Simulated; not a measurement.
**TaS2, element substitutions**

Base system: TaS2 in the CdI2 type structure (space group P-3m1, No. 164; layered, stacked along the Cartesian z axis).

```
CELL_PARAMETERS angstrom
      3.27467     0.00000     0.00000
     -1.63734     2.83595     0.00000
      0.00000     0.00000     5.58770
ATOMIC_POSITIONS crystal
  Ta 0.00000 0.00000 0.00000
  S  0.33333 0.66667 0.27745
  S  0.66667 0.33333 0.72255
```

Each row replaces one element on all its sites; cell and atoms are relaxed.

Level of theory: PBEsol-D3(BJ), no SOC.

| case | c/a ratio | shortest interatomic distance |
|---|---|---|
| base | 1.706 | 2.445 Å |
| S → Se | 1.761 | 2.568 Å |
| Ta → Hf | (withheld) | (withheld) |
| S → Si | 2.112 | 2.555 Å |
| S → P | 1.734 | 2.479 Å |

Problem. Complete the table.

Solution. 
- Ta → Hf, c/a ratio: 1.572
- Ta → Hf, shortest interatomic distance: 2.516 Å

No symmetry-breaking start was tried, so stability is untested. As relaxed here, TaSi2 and TaP2 are hypothetical phases, not in the database extracts checked. For TaSe2 in this form, whether it has been made was not checked. The final runs are not spin-polarised. An odd electron count without spin: TaSe2, TaS2, TaSi2 and TaP2. In TaSi2 and TaP2 the gap between the layers closed on relaxing: their shortest distances are Si–Si and P–P contacts across it, not Ta–Si or Ta–P bonds, so neither is a layered crystal any more, though the space group is kept. The D3 term's C6 switches between coordination references near the TaSi2 geometry, which can add small steps to energies.
